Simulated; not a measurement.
```
CELL_PARAMETERS angstrom
      4.42581     0.00000     0.00000
     -2.21290     3.83287     0.00012
      0.00000     2.55572    14.47300
ATOMIC_POSITIONS crystal
  Hg 0.99998 0.99996 0.00005
  Se 0.93738 0.87475 0.18787
  Hg 0.58327 0.16654 0.25019
  Se 0.52083 0.04166 0.43752
  Hg 0.16672 0.33344 0.49984
  Se 0.10425 0.20851 0.68724
  Hg 0.75010 0.50019 0.74970
  Se 0.68747 0.37495 0.93758
```

All values below come from PBE (plane waves to 420 eV, PAW). No spin–orbit coupling; with elements this heavy it can move edges by tenths of an eV. Its k-point mesh 12×12×3, Fermi–Dirac width 0.01 eV.

Question: Which polytype is this, and how does it compare with the cubic form?

Answer: HgSe 12R (hcch), stacking ACBABACBCBAC, hexagonality 50 %, space group R3m (a stacking that need not occur in nature); +2.9 meV/atom against 3C, layer spacing over a = 0.8175 (ideal 0.8165), PBE gap 0.00 eV.
